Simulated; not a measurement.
```xyz
12
Lattice="3.8239 0.0000 0.0000 -1.9119 3.3116 0.0000 0.0000 0.0000 40.0200" Properties=species:S:1:pos:R:3 pbc="T T T"
Se     1.9119     1.1039     9.0802
Sn     0.0000     0.0000    10.6790
Se     0.0000     2.2077    12.2767
Se     0.0000     0.0000    15.3079
Sn     0.0000     2.2077    16.9032
Se     1.9119     1.1039    18.4986
Se     0.0000     2.2077    21.5214
Sn     1.9119     1.1039    23.1168
Se    -1.9119     3.3116    24.7121
Se     1.9119     1.1039    27.7433
Sn     0.0000     0.0000    29.3410
Se     0.0000     2.2077    30.9398
```

Level of theory: PBE+D3(BJ) (plane waves to 420 eV, PAW). Scalar-relativistic, without spin–orbit coupling. Its k-point mesh 9×9×1, Fermi–Dirac width 0.01 eV. A dipole correction is on.

Question: Name the layers and their stacking, and give its gap.

Answer: 4 layers of SnSe2, started at parallel, shifted by (1/3,2/3) (SnSe2 octahedral (1T); facing atoms over hollows or bridges).
step of the vacuum level across the stack (top less bottom): zero by symmetry, as the stack has an inversion centre (the run gives it to within 0.01 eV)
PBE gap over the mesh and listed points off it: 0.29 eV, indirect (lowest direct gap 0.57 eV)
valence and conduction edges under the vacuum level of the lower face: 5.91 and 5.62 eV
